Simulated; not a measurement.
**Co5Ge7 (space group I4mm, No. 107; non-magnetic; the known tetragonal cobalt germanide)**

```xyz
12
Lattice="-3.7667 3.7667 2.8578 3.7667 -3.7667 2.8578 3.7667 3.7667 -2.8578" Properties=species:S:1:pos:R:3 pbc="T T T"
Ge     1.6193    -1.6193     2.8235
Ge     2.1474     2.1474    -0.0343
Ge    -1.6193     1.6193     2.8235
Ge     1.6193     1.6193     2.8235
Ge     3.7667     0.0000     0.4496
Ge     0.0000     3.7667     0.4496
Ge     0.0000     0.0000     0.5786
Co     1.9452     3.7667     1.8310
Co     3.7667    -1.9452     1.8310
Co    -1.9452     3.7667     1.8310
Co     3.7667     1.9452     1.8310
Co     0.0000     0.0000     2.8465
```

All numbers come from PBEsol, PAW, 420 eV (scalar-relativistic without spin-orbit coupling). Γ-centred 8×8×8 mesh, Fermi–Dirac width 0.05 eV.

```json
{
 "volume_per_atom": "13.52 Å³",
 "density": "8.22 g/cm³",
 "band_gap": "zero",
 "total_energy": "-4603.572 eV/atom (σ→0; compares only within this code and set-up)"
}
```

Whether these cells are dynamically stable was not tested. Seeded moments were not kept for the base. All final runs are without spin polarisation. An odd electron count without spin: Co5Ge7.
